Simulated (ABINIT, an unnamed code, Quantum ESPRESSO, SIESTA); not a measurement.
## Code comparison for Cu₃N (Pm-3m, 4 atoms in the cell)

Self-consistent single point.

```xyz
4
Lattice="3.7499 0.0000 0.0000 0.0000 3.7499 0.0000 0.0000 0.0000 3.7499" Properties=species:S:1:pos:R:3 pbc="T T T"
Cu     0.0000     0.0000     1.8749
Cu     1.8749     0.0000     0.0000
Cu     0.0000     1.8749     0.0000
N      0.0000     0.0000     0.0000
```

Shared settings, as the unnamed code writes them: kpoints.mp_grid.grid = 6 6 6; scf.occupations.method = fermi_dirac; scf.occupations.width = 0.01 Ry. Potentials and cutoffs stand in the table.

```
code                                                                                                                                  model  pressure (GPa)       cutoff
----------------  -------------------------------------------------------------------------------------------------------------------------  --------------  -----------
SIESTA            GGA PBE+U, numerical atomic orbitals DZP, PseudoDojo PBE standard norm-conserving potentials (rewritten from UPF to PSML)           10.10  grid 300 Ry
Quantum ESPRESSO                                                                        PBE+U, SSSP 1.1.2 efficiency (PBE) pseudopotentials            9.03        50 Ry
ABINIT                                                                                                        PBE+U, PAW (JTH v2.0 PBE PAW)            8.11        60 Ry
unnamed                                                                                                                    PBE+U, PAW files            9.13      default
```

Hubbard term: U Cu-3d 2 eV (on ortho-atomic projectors in Quantum ESPRESSO).

On the unnamed code's run: spin polarisation is off. The U value is a test value, and it acts on the nominally full 3d shell of Cu(I).

The spread over the programs that give each value: pressure within 1.99 GPa.

SIESTA uses small atom-centred bases, whose incompleteness enters pressures, forces and empty levels differently from a plane-wave cutoff. The unnamed code's pressure is given at a fixed set of plane waves, as the other plane-wave codes print theirs; with its correction for the finite basis it is 9.39 GPa (the shift shows how far the cutoff is from converged). The same U acts on different projectors in each program, which moves gaps, moments and pressures. In the pressure, SIESTA lies more than 1 GPa from the median of the plane-wave programs.

The starting cell comes from a database of computed structures (which also holds hypothetical and non-ambient phases and stackings), without a prior relaxation at this level. Its lattice was rescaled by a random factor within 2.5 % of one.

Left out of this page: GPAW, Elk and FLEUR (not drawn, or without a comparable value).

Keys are those of the unnamed code.
